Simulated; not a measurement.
Point defect Mo_W in monolayer 1H WS2

Calculation: PBE, PAW (plane waves to 420 eV). Set-up: 48-site cell; 3×3×1 Γ-centred k-points; start: the W site; no spin–orbit coupling; energies good to tenths of an eV.

Neighbours after relaxation, in Å: of the Mo atom: S 2.42, S 2.42, S 2.42, S 2.42, S 2.42, S 2.42.

Formation energies E_f are those of the neutral cell. Chemical conditions: S-rich (Δμ(W) = -2.52 eV, Δμ(Mo) = -2.70 eV, bounded by bulk 2H MoS2; only phases computed here count, gases as isolated molecules at 0 K); W-rich (Δμ(W) = 0.00 eV, Δμ(Mo) = -0.18 eV, bounded by bulk 2H MoS2; only phases computed here count, gases as isolated molecules at 0 K). Reference phases: Mo: bcc Mo, W: bcc W.

```tsv
charge	moment (μB)	point group	largest move off a lattice site (Å)	E_f, S-rich (eV)	E_f, W-rich (eV)
0	not spin-polarised	D3h	0.01	-0.01	-0.02
```

Point groups are those of the whole cell at tolerances of 0.03 and 0.1 Å ("near" where only the looser one holds); none is given for unsettled states.

All states together cost roughly 50 core-minutes.
